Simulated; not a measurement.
# Relaxation of the atoms of a (100) slab of SiNi (cut from a parent of space group no. 62; 16 atoms in the cell) at several settings

```
CELL_PARAMETERS angstrom
      3.35451     0.00000     0.00000
      0.00000     5.62548     0.00000
      0.00000     0.00000    23.55210
ATOMIC_POSITIONS crystal
  Si 0.75000 0.58232 0.40637
  Si 0.25000 0.41768 0.48448
  Si 0.25000 0.08232 0.37533
  Si 0.75000 0.91768 0.29721
  Si 0.75000 0.58232 0.62467
  Si 0.25000 0.41768 0.70279
  Si 0.25000 0.08232 0.59363
  Si 0.75000 0.91768 0.51552
  Ni 0.25000 0.68852 0.33801
  Ni 0.75000 0.31148 0.33454
  Ni 0.75000 0.18852 0.44369
  Ni 0.25000 0.81148 0.44716
  Ni 0.25000 0.68852 0.55631
  Ni 0.75000 0.31148 0.55284
  Ni 0.75000 0.18852 0.66199
  Ni 0.25000 0.81148 0.66546
```

Base: PBE, PAW files. Its settings: basis.ecutwfc = 420 eV; kpoints.mp_grid.grid = 5 3 1; hamiltonian.xc = pbe; hamiltonian.pseudopotentials = {kind: paw} (the program's default PAW files); scf.occupations.method = fermi_dirac; scf.occupations.width = 0.1 eV.

Each line gives the change from the base single point and the result:

- atoms moved at random; relax: default → atoms; relax.f_tol: default → 0.1 eV/Å: pressure averaged over the cell with its vacuum -1.06 GPa; largest force (vector length) 0.065 eV/Å; relaxation steps 4; free energy against the base single point -12.5 meV/atom.
- atoms moved at random; relax: default → atoms; relax.f_tol: default → 0.03 eV/Å: pressure averaged over the cell with its vacuum -1.05 GPa; largest force (vector length) 0.008 eV/Å; relaxation steps 5; free energy against the base single point -12.6 meV/atom.
- atoms moved at random; scf.convergence.dr2_threshold: default (1e-07 eV) → 0.001 eV; relax: default → atoms; relax.f_tol: default → 0.03 eV/Å: pressure averaged over the cell with its vacuum -1.04 GPa; largest force (vector length) 0.017 eV/Å; relaxation steps 5; free energy against the base single point -12.5 meV/atom.

The starting cell comes from a database of computed structures (which also holds hypothetical and non-ambient phases and stackings), without a prior relaxation at this level. The slab is cut from that crystal, and its faces are unrelaxed in the base single point; the three runs above relax all atoms in the fixed cell. Its lattice was rescaled in the plane by a random factor within 2.5 % of one. Spin polarisation is off. In the base run, forces exceed 1 eV/Å. Without a gap this mesh is coarse (it stands for a supercell whose shortest in-plane vector is 17 Å).

Keys are those of the program.
